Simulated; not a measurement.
Base system: SnS in the GeS type structure (space group Pnma, No. 62; a = 10.912 Å, b = 3.953 Å, c = 4.112 Å).

Now apply this change: a free-standing slab of 1 layer (4 atoms, 4 a layer) is cut normal to the stacking axis, with 15 Å of vacuum and the in-plane cell relaxed.

Levels (PAW): PBEsol-D3(BJ) (420 eV, no spin-orbit coupling); r2SCAN (500 eV, no spin-orbit coupling); HSE06 (420 eV, without spin-orbit coupling).

One geometry, relaxed with PBEsol-D3(BJ), under each level. Its in-plane cell came out nearly square (4.007 × 4.009 Å), with the polar shift of Sn against S almost gone. r2SCAN finds this cell compressed in plane, and the gaps and band-edge positions belong to this geometry, not to a clearly rectangular, polar monolayer:

Notes on the quantities. electron mass: in plane.

| level | band gap | lowest conduction level above the VBM at special points | electron mass |
|---|---|---|---|
| PBEsol-D3(BJ) | 1.22 eV | Γ 1.22 eV; X 1.79 eV; Z 1.79 eV; U 3.87 eV | 0.90 mₑ (at Γ) |
| r2SCAN | 1.49 eV | Γ 1.49 eV; X 2.15 eV; Z 2.15 eV; U 4.20 eV | 0.85 mₑ (at Γ) |
| HSE06 | 1.82 eV | Γ 1.82 eV; X 2.40 eV; Z 2.41 eV | – |

Single points use the geometry relaxed with PBEsol-D3(BJ). HSE06 was sampled on its mesh, a few special points and the semilocal edge points, so its gap is an upper bound. Effective masses come from finite differences of ±0.01 Å⁻¹. Whether these cells are dynamically stable was not tested. Labels are those of the standard path for the cell's own space group.
